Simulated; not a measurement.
**Worked sum: formation energy of the neutral C_Si in Si (diamond, Fd-3m)**

Consider the formation energy of the neutral C_Si in Si (diamond, Fd-3m). Reaction: 62 Si (diamond) + SiC (3C, zinc blende) → cell A.

A: a supercell of 64 sites of Si (diamond, Fd-3m) with C on a Si site (4 Si at 2.03 Å); spin state with PBE: run without spin.

Setting: static, neutral cells (PAW) whose structures rest at the PBE level. The program runs with its default PAW set. Other levels take these structures. The lattices are those relaxed with PBE, so at other levels the solids can be strained. Larger cells are relaxed from a start prepared with the learned potential CHGNet till forces fall under 0.03 eV/Å, which some starts already meet. A dispersion term (D3(BJ), or D4 for r2SCAN) was computed beside these levels and is taken off wherever the name lacks it. The PAW files were made for PBE and serve at the other functionals too. Space groups of crystals are read within 0.01 Å. Mesh and cell size may move defect energies by 0.1 eV or more. Cell A has symmetry P-43m within 0.02 Å and got no random move, so less symmetric positions, which may lie lower, weren't tried.

Total energies of the cells in eV, at zero smearing width. They compare only within one column; the weights balance every element.

| cell | atoms | weight | r2SCAN |
|---|---|---|---|
| A: Si:C_Si | 64 | +1 | -40510.85464 |
| Si (diamond) | 64 | −31/32 | -40900.05066 |
| SiC (3C, zinc blende) | 2 | −1 | -891.33029 |

r2SCAN: (-40510.85464) − 31/32 × (-40900.05066) − (-891.33029) = 2.400 eV.

What follows from the r2SCAN value: With the reservoirs of the reaction as written, and without entropy terms or charged states, the share of sites that hold the defect in equilibrium is exp(−2.40 eV/k_BT) = 8.0×10^-13 at 1000 K.
